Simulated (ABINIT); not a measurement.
Worked example: self-consistent single point of PbTe (I4mm, 2 atoms in the cell) in ABINIT.

Method: PBE, norm-conserving pseudopotentials (PseudoDojo nc-sr-05 PBE standard) (plane waves; ABINIT).

```
CELL_PARAMETERS angstrom
      0.00000     3.22031     3.22031
      3.22031     0.00000     3.22031
      3.22031     3.22031     0.00000
ATOMIC_POSITIONS crystal
  Te 0.50776 0.50776 0.49224
  Pb 0.00000 0.00000 0.00000
```

Reference input (self-consistent single point, DFT, PBE, plane waves, norm-conserving pseudopotentials (PseudoDojo nc-sr-05 PBE standard)): pseudos = [Te.upf, Pb.upf]; ecut = 82 Ry; ixc = 11; occopt = 3; tsmear = 0.00183747 Ha; ngkpt = 3 3 3; nshiftk = 1; shiftk = 0 0 0; potentials = PseudoDojo nc-sr-05 PBE standard; nband = 21; kptopt = 1; nstep = 50. This run's input differs from it in these lines:

```diff
@@ -22,3 +22,3 @@
 kptopt 1
-ngkpt 3 3 3
+ngkpt 9 9 9
 nshiftk 1
```

Log, with long lists cut:

```
--- !BeginCycle
solver: {iscf: 7, nstep: 50, nline: 4, wfoptalg: 0, }
tolerances: {tolvrs: 1.00E-11, }
...

     iter   Etot(hartree)      deltaE(h)  residm     vres2
 ETOT  1  -174.06030389634    -1.741E+02 7.576E-01 8.817E+01
 ETOT  2  -174.69741618680    -6.371E-01 5.124E-02 1.833E+01
 ETOT  3  -174.69939115606    -1.975E-03 7.631E-03 1.308E+00
 ETOT  4  -174.69948288335    -9.173E-05 5.326E-03 5.875E-02
 ETOT  5  -174.69948530132    -2.418E-06 2.950E-03 4.937E-03
   [... 3 lines left out ...]
 ETOT  9  -174.69948586584    -8.231E-11 1.141E-03 6.787E-08
 ETOT 10  -174.69948586585    -6.480E-12 3.904E-04 5.545E-10
 ETOT 11  -174.69948586585    -5.372E-12 7.105E-04 1.094E-10
 ETOT 12  -174.69948586586    -5.144E-12 2.466E-04 6.135E-12
 At SCF step   12       vres2   =  6.14E-12 < tolvrs=  1.00E-11 =>converged.

 Cartesian components of stress tensor (hartree/bohr^3)
  sigma(1 1)= -8.49319863E-05  sigma(3 2)=  0.00000000E+00
  sigma(2 2)= -8.49319863E-05  sigma(3 1)=  0.00000000E+00
  sigma(3 3)= -8.83876282E-05  sigma(2 1)=  0.00000000E+00

 ----iterations are completed or convergence reached----

 reduced coordinates (array xred) for    2 atoms
       0.507763000006      0.507763000006      0.492236999994
       0.000000000000      0.000000000000      0.000000000000
 cartesian forces (eV/Angstrom) at end:
    1      0.00000000000000    -0.00000000000000    -0.04067555752558
    2     -0.00000000000000     0.00000000000000     0.04067555752558
 frms,max,avg= 2.3484044E-02 4.0675558E-02   0.000E+00  0.000E+00 -5.807E-06 e/A
   [... lines left out ...]
 Fermi (or HOMO) energy (hartree) =   0.18943   Average Vxc (hartree)=  -0.35970
   [... lines left out ...]
total_energy        : -1.74699485865856E+02
total_energy_eV     : -4.75381477004046E+03
band_energy         : -1.60121585451698E+01
...

-Cartesian components of stress tensor (GPa)         [Pressure=  2.5327E+00 GPa]
- sigma(1 1)= -2.49878489E+00  sigma(3 2)=  0.00000000E+00
- sigma(2 2)= -2.49878489E+00  sigma(3 1)=  0.00000000E+00
- sigma(3 3)= -2.60045337E+00  sigma(2 1)=  0.00000000E+00

 Calculation completed.
```

The run converged in 12 iterations. Against the reference run the free energy goes up by 24.5 meV/atom, the pressure moves little (2.49 to 2.53 GPa), the largest force goes from 0.004 to 0.041 eV/Å and the gap on the mesh goes from 1.843 to 0.906 eV.

The starting cell has typed, rounded lattice constants, without a prior relaxation at this level. Its lattice was rescaled by up to half a per cent. One atom was moved a little off its site on purpose. Spin-orbit coupling is off. Another mesh or the band path of this cell gives a smaller gap, so this value is not converged in the mesh.

Cost on one core of a shared machine: roughly 4 min.
